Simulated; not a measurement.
Worked example: self-consistent single point of Al3Sc (P4mm, 4 atoms in the cell) in the unnamed code.

Method: PBE (plane waves, PAW; the unnamed code).

```xyz
4
Lattice="4.0877 0.0000 0.0000 0.0000 4.0877 0.0000 0.0000 0.0000 4.0877" Properties=species:S:1:pos:R:3 pbc="T T T"
Sc     0.0000     0.0000     0.0500
Al     0.0000     2.0438     2.0438
Al     2.0438     0.0000     2.0438
Al     2.0438     2.0438     0.0000
```

Reference input (self-consistent single point, DFT, PBE, plane waves, default PAW files): basis.ecutwfc = 420 eV; kpoints.mp_grid.grid = 8 8 8; hamiltonian.xc = pbe; hamiltonian.pseudopotentials = {kind: paw} (the program's default PAW files); scf.occupations.method = fermi_dirac; scf.occupations.width = 0.1 eV. This run's input differs from it in these lines:

Unnamed-code input:
```diff
@@ -15,3 +15,3 @@
   mp_grid:
-    grid: [8, 8, 8]
+    grid: [13, 13, 13]
 hamiltonian:
@@ -22,4 +22,4 @@
   occupations:
-    method: fermi_dirac
-    width: 0.1
+    method: methfessel_paxton
+    width: 0.3
 output:
```

The program printed (abridged):

```
SCF iter   1: F=—  HF=-3750.121912 eV  |F-HF|=—  |Δ(HF+E_count)|=         —  Δρ=2.52e-3  dr2=1.27e-2  ethr=1.77e-3  ⟨swp⟩=5.0  Hψ=15490  notcnv=0
all-band conjugate gradients solve this SCF's bands
preconditioner: auto → Kerker (q_TF=auto, 2.223 Å⁻¹)
SCF iter   2: F=—  HF=-3750.119567 eV  |F-HF|=—  |Δ(HF+E_count)|=   2.34e-3  S|Δr|=    0.00e0  Δρ=1.32e-3  dr2=2.70e-3  ethr=6.34e-5  ⟨swp⟩=1.0  Hψ=4312  notcnv=0
SCF iter   3: F=—  HF=-3750.118924 eV  |F-HF|=—  |Δ(HF+E_count)|=   6.44e-4  S|Δr|=    0.00e0  Δρ=5.01e-4  dr2=4.34e-4  ethr=1.35e-5  ⟨swp⟩=2.2  Hψ=3888  notcnv=0
SCF iter   4: F=—  HF=-3750.118809 eV  |F-HF|=—  |Δ(HF+E_count)|=   1.15e-4  S|Δr|=    0.00e0  Δρ=9.17e-5  dr2=6.35e-6  ethr=2.17e-6  ⟨swp⟩=2.0  Hψ=3831  notcnv=0
SCF iter   5: F=—  HF=-3750.118857 eV  |F-HF|=—  |Δ(HF+E_count)|=   4.83e-5  S|Δr|=    0.00e0  Δρ=1.77e-5  dr2=1.35e-7  ethr=3.18e-8  ⟨swp⟩=2.1  Hψ=3733  notcnv=0
SCF iter   6: F=-3750.118857 eV  HF=-3750.118857 eV  |F-HF|=3.12e-10  |Δ(HF+E_count)|=   3.82e-8  S|Δr|=    0.00e0  Δρ=2.81e-6  dr2=3.29e-9  ethr=5.00e-10  ⟨swp⟩=4.7  Hψ=11133  notcnv=0
SCF 1 converged in 6 iterations: F = -3750.118857 eV  dr2 = 3.29e-9
Stability not checked (fill_not_monotonic)
Free energy (F): -3750.118857 eV
Internal energy: -3750.119846 eV  (E = F + TS)
E sigma→0 (E₀):  -3750.119104 eV
Entropy (-TS):   0.000988 eV (0.247 meV/atom)
Fermi energy:    9.243694 eV
--- Forces (eV/Å), atoms counted from 1 ---
  atom   1  Sc    -0.00000000     0.00000000    -0.48665686
  atom   2  Al     0.00000000     0.00000000     0.22017695
  atom   3  Al     0.00000000     0.00000000     0.22017695
  atom   4  Al     0.00000000     0.00000000     0.04630269
--- Stress (GPa, compression-positive) ---
        1.230416       0.000000      -0.000000
        0.000000       1.230416       0.000000
       -0.000000       0.000000       1.243204
  P = ⅓ Tr σ = 1.2347 GPa (12.347 kbar)
  The stress holds the Pulay correction. Without it, at fixed plane waves, as pw.x and ABINIT print it: P = 1.1752 GPa
```

The run converged in 6 iterations. Against the reference run the free energy rises by 5.5 meV/atom, the pressure moves little (1.32 to 1.23 GPa) and the largest force moves little (0.485 to 0.487 eV/Å).

The starting cell has typed, rounded lattice constants, without a prior relaxation at this level. Its lattice was rescaled by up to half a per cent. One atom was moved a little off its site on purpose. The unnamed code's pressure includes its estimate of the finite-basis (Pulay) stress.
